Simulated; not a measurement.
The reference is BeS in the zinc blende structure (space group F-43m, No. 216; a = 4.838 Å). Axes: x, y, z lie along the cube axes.

Perturbation: the cell is compressed by 4.29 % along x with no lateral relaxation; the atoms relax in the strained cell.

Levels (PAW): PBEsol (420 eV, no SOC); r2SCAN (500 eV, no spin-orbit coupling); HSE06 (420 eV, without spin-orbit coupling).

One geometry, relaxed with PBEsol, under each level:

```json
[
 {"level": "PBEsol", "band gap": "2.42 eV", "lowest conduction level above the VBM at special points": "M 2.42 eV; X 2.78 eV; S₀ 3.58 eV; S 3.58 eV", "electron mass": "0.70 mₑ along k, 0.29 mₑ across (at M)", "hole mass": "0.34 mₑ along x, 0.49 mₑ across (at Γ)", "pressure": "4.59 GPa"},
 {"level": "r2SCAN", "band gap": "(withheld)", "lowest conduction level above the VBM at special points": "(withheld)", "electron mass": "(withheld)", "hole mass": "(withheld)", "pressure": "(withheld)"},
 {"level": "HSE06", "band gap": "3.54 eV", "lowest conduction level above the VBM at special points": "M 3.54 eV; X 3.91 eV; S₀ 4.73 eV; Γ 6.67 eV", "electron mass": "–", "hole mass": "–", "pressure": "–"}
]
```

Problem. Give the withheld r2SCAN results.

Solution. 
- r2SCAN, band gap: 3.05 eV
- r2SCAN, lowest conduction level above the VBM at special points: M 3.05 eV; X 3.42 eV; S₀ 4.19 eV; S 4.19 eV
- r2SCAN, electron mass: 0.72 mₑ along k, 0.29 mₑ across (at M)
- r2SCAN, hole mass: 0.36 mₑ along x, 0.50 mₑ across (at Γ)
- r2SCAN, pressure: 6.85 GPa

Single points use the geometry relaxed with PBEsol. Their cutoffs differ, which shifts pressures a little. The hybrid gap comes from the SCF mesh plus the semilocal run's edge points and a few special points and is an upper bound. Masses are band curvatures over ±0.01 Å⁻¹ around the edge. Along k means along the line from Γ to the band edge. No phonon test of stability was made. k-point labels follow each cell's own Brillouin zone.
